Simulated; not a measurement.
A run: P with a change (biaxial strain +0.48 %, plane normal [001]); r2SCAN+rVV10 (plane waves to 500 eV, PAW, scalar-relativistic without spin-orbit coupling).

Input:

Input:
```yaml
crystal:
  lattice:
    - [3.3180148972, 0, 0]
    - [1.6590074486, 5.3710374531, 0]
    - [0, 0, 4.4559410192]
  atoms:
    - { symbol: P, position: [0.4009240252, 0.1981519496, 0.5851001329] }
    - { symbol: P, position: [0.5990759748, 0.8018480504, 0.4148998671] }
    - { symbol: P, position: [0.9009240252, 0.1981519496, 0.9148998671] }
    - { symbol: P, position: [0.0990759748, 0.8018480504, 0.0851001329] }
basis: { ecutwfc: 500, ecutrho_ratio: 4, xc_grid: 4, fft_grid_basis: typed }
kpoints: { mp_grid: { grid: [10, 10, 8] } }
hamiltonian:
  xc: r2scan
  dispersion: rvv10
  pseudopotentials: { kind: paw }
scf: { occupations: { method: fermi_dirac, width: 0.05 } }
relax: { f_tol: 0.005, max_steps: 50, cell: { stress_tol: 0.01, fix: [a, b, gamma] } }
output: { forces: true, stress: true }
checkpoint: { write: state.ck, write_every: 1000 }
```

Output (explanatory and most iteration lines left out):

```
Relaxation: its limit of steps is 50 (relax.max_steps)
Pseudopotential: P, paw, valence charge 5
Crystal: 4 atoms, lattice volume = 79.410 Å³
Basis set: ecut = 500 eV, 2005 PW (Γ), exchange–correlation on 100×180×144 points (64 copies of the dense FFT grid, shifted against one another)
Bands: 14, of which v1, the nominal top of the filled ones, is band 10 counted from 1 (9 counted from 0)
Symmetry: 8 space group operations
Space group: Cmce (ITA 64), of the structure as read, at distance tolerance 4.3e-5 Å
k-points: 155 of 800
Functional: x = r2scan, c = r2scan + rvv10(b = 11.95, C = 0.0093); τ floored in thin density (d = 2e-4 eV/Å³)
SCF iter   1: F=—  HF=-3034.640754 eV  |F-HF|=—  |Δ(HF+E_count)|=         —  Δρ=4.76e-3  dr2=2.37e-2  dr2_τ=3.12e-2  ethr=1.77e-3  ⟨swp⟩=7.5  Hψ=16221  notcnv=0
SCF iter   2: F=—  HF=-3034.670322 eV  |F-HF|=—  |Δ(HF+E_count)|=   2.96e-2  Δρ=2.96e-3  dr2=8.95e-3  dr2_τ=1.15e-4  ethr=1.18e-4  ⟨swp⟩=3.0  Hψ=5740  notcnv=0
SCF 1 converged in 7 iterations: F = -3034.668381 eV  dr2 = 1.22e-8
relax step   1: F+E_penalty+E_count = -3034.66838072 eV  Δ(F+E_penalty+E_count) = +0.000e0 eV  max|allowed force component| = 7.342e-2 eV/Å  Δτ_max = 0.0000 Å  P = -0.617 GPa  Ω = 79.410 Å³  fix = [a, b, gamma]  reactions: a -0.873, b -0.911 GPa; gamma -0.012 GPa/rad  (7 SCF iters, dr2 threshold 1.00e-7 eV, accepted)
[... steps on the carried basis left out ...]
relax step   3: F+E_penalty+E_count = -3034.66911538 eV  Δ(F+E_penalty+E_count) = -1.480e-4 eV  max|allowed force component| = 7.866e-4 eV/Å  Δτ_max = 0.0021 Å  P = -0.379 GPa  Ω = 79.368 Å³  energy of the carried Pulay correction = +4.424e-6 eV  fix = [a, b, gamma]  reactions: a -0.814, b -0.317 GPa; gamma +0.154 GPa/rad  (4 SCF iters, dr2 threshold 6.69e-8 eV, accepted)
Crystal: 4 atoms, lattice volume = 79.368 Å³
SCF iter   1: F=—  HF=-3034.669109 eV  |F-HF|=—  |Δ(HF+E_count)|=         —  Δρ=4.07e-6  dr2=1.83e-8  dr2_τ=3.69e-10  ethr=9.70e-7  ⟨swp⟩=4.1  Hψ=23274  notcnv=0
SCF iter   2: F=—  HF=-3034.669110 eV  |F-HF|=—  |Δ(HF+E_count)|=   9.46e-7  Δρ=2.45e-6  dr2=7.85e-9  dr2_τ=3.40e-10  ethr=9.17e-11  ⟨swp⟩=4.2  Hψ=5719  notcnv=0
SCF 4 converged in 6 iterations: F = -3034.669110 eV  dr2 = 7.52e-13
SCF converged after 6 iterations
Free energy (F): -3034.669110 eV
Internal energy: -3034.668719 eV  (E = F + TS)
E sigma→0 (E₀):  -3034.668914 eV
Entropy (-TS):   -0.000391 eV (-0.098 meV/atom)
Fermi energy:    7.250453 eV
--- Forces (eV/Å), atoms counted from 1 ---
  atom   1  P     -0.00000000     0.00079394     0.00047871
  atom   2  P      0.00000000    -0.00079394    -0.00047871
  atom   3  P      0.00000000     0.00079394    -0.00047871
  atom   4  P     -0.00000000    -0.00079394     0.00047871
--- Stress (GPa, compression-positive) ---
       -0.885555      -0.000000      -0.000000
       -0.000000      -0.246162       0.000000
       -0.000000       0.000000      -0.004928
  P = ⅓ Tr σ = -0.3789 GPa (-3.789 kbar)
--- Relaxed structure (3 steps of the walk, 3 accepted, 1 SCFs on fresh bases) ---
  cell:  # Å, volume = 79.3681 Å³
    - [3.3180148972, 8.697603674172221e-96, 9.756938264551295e-20]
    - [1.6590074486, 5.3710374531, 4.8784691322746853e-20]
    - [1.310311821429883e-19, -7.986342451155406e-33, 4.453580571267708]
  atoms:
    - { symbol: P, position: [0.4013492726388905, 0.19730145472221897, 0.5848988382693132] }
    - { symbol: P, position: [0.5986507273611094, 0.8026985452777808, 0.41510116173068656] }
    - { symbol: P, position: [0.9013492726388904, 0.19730145472221897, 0.9151011617306863] }
    - { symbol: P, position: [0.09865072736110952, 0.8026985452777808, 0.08489883826931333] }
```

No symmetry-breaking start was tried, so stability is untested.
